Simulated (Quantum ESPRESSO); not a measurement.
Quantum ESPRESSO run on a sheet of TiSe2 (3 atoms in the cell): self-consistent single point.

Method of the run: PBE, PseudoDojo standard norm-conserving (PBE) pseudopotentials (plane waves; Quantum ESPRESSO 7.5).

The change in words: vacuum of 4 angstrom (first run: 14 Å). Reference geometry:
```
TiSe2
1.0
    3.54334     0.00000     0.00000
   -1.77167     3.06862     0.00000
    0.00000     0.00000    16.94002
Ti Se
1 2
Direct
  0.00000   0.00000   0.50000
  0.33333   0.66667   0.58678
  0.66667   0.33333   0.41322
```

Reference input (self-consistent single point, DFT, PBE, plane waves, PseudoDojo standard norm-conserving (PBE) pseudopotentials): ecutwfc = 90 Ry; occupations = smearing; smearing = gauss; degauss = 0.0099958 Ry; potentials = {Ti: Ti.upf, Se: Se.upf}; K_POINTS = automatic 6 6 1 0 0 0; conv_thr = 1e-10 Ry; mixing_beta = 0.4. This run's input differs from it in these lines:

```diff
@@ -26,5 +26,5 @@
 ATOMIC_POSITIONS bohr
-Ti    0.0000000000    0.0000000000   16.0060020074
-Se    0.0000000000    3.8658991088   18.7839076798
-Se    3.3479668367    1.9329495544   13.2280963350
+Ti    0.0000000000    0.0000000000    6.5573581562
+Se    0.0000000000    3.8658991088    9.3352649066
+Se    3.3479668367    1.9329495544    3.7794514058
 K_POINTS automatic
@@ -34,3 +34,3 @@
   -1.7716677528     3.0686185621     0.0000000000
-   0.0000000000     0.0000000000    16.9400230000
+   0.0000000000     0.0000000000     6.9400090000
```

Output (repeated stretches shortened):

```
     Self-consistent Calculation

     iteration #  1     ecut=    90.00 Ry     beta= 0.40

---- Real-time Memory Report at c_bands before calling an iterative solver
            95 MiB given to the printing process from OS
            60 MiB allocation reported by mallinfo(arena+hblkhd)
------------------

     Threshold (ethr) on eigenvalues was too large:
     Diagonalizing with lowered threshold

---- Real-time Memory Report at c_bands before calling an iterative solver
           108 MiB given to the printing process from OS
            68 MiB allocation reported by mallinfo(arena+hblkhd)
------------------

   [... lines left out ...]

---- Real-time Memory Report at c_bands before calling an iterative solver
           131 MiB given to the printing process from OS
            99 MiB allocation reported by mallinfo(arena+hblkhd)
------------------

     total energy              =    -603.89553669 Ry
     estimated scf accuracy    <          2.9E-10 Ry

     iteration # 14     ecut=    90.00 Ry     beta= 0.40

---- Real-time Memory Report at c_bands before calling an iterative solver
           131 MiB given to the printing process from OS
            99 MiB allocation reported by mallinfo(arena+hblkhd)
------------------
     End of self-consistent calculation

     the Fermi energy is     8.0074 ev

!    total energy              =    -603.89553669 Ry
     estimated scf accuracy    <          3.7E-12 Ry
     smearing contrib. (-TS)   =      -0.00090743 Ry
     internal energy E=F+TS    =    -603.89462926 Ry

     convergence has been achieved in  14 iterations

     Forces acting on atoms (cartesian axes, Ry/au):

     atom    1 type  1   force =    -0.00000000    0.00000000    0.00000000
     atom    2 type  2   force =     0.00000000    0.00000000    0.03462703
     atom    3 type  2   force =    -0.00000000   -0.00000000   -0.03462703

     Total force =     0.048970     Total SCF correction =     0.000011

          total   stress  (Ry/bohr**3)                   (kbar)     P=       36.96
   0.00021033  -0.00000000   0.00000000           30.94       -0.00        0.00
  -0.00000000   0.00021033   0.00000000           -0.00       30.94        0.00
   0.00000000   0.00000000   0.00033300            0.00        0.00       48.99

   JOB DONE.
```

The run converged in 14 iterations. Against the reference run the free energy goes up by 4.8 meV/atom and the largest force hardly changes (0.892 to 0.890 eV/Å). At 4 Å the periodic images of the sheet interact, and the mesh has only one k-point along that axis, so the energy change is an artefact of the thin vacuum and this sampling, not a measure of how layers bind or repel.

The starting cell was generated: these elements placed on a structure prototype, without a prior relaxation; it need not be a known phase or ordering of this composition. Its lattice was rescaled in the plane by a random factor within 2.5 % of one. Spin polarisation is off, so a magnetic state, if there is one, cannot be reached.
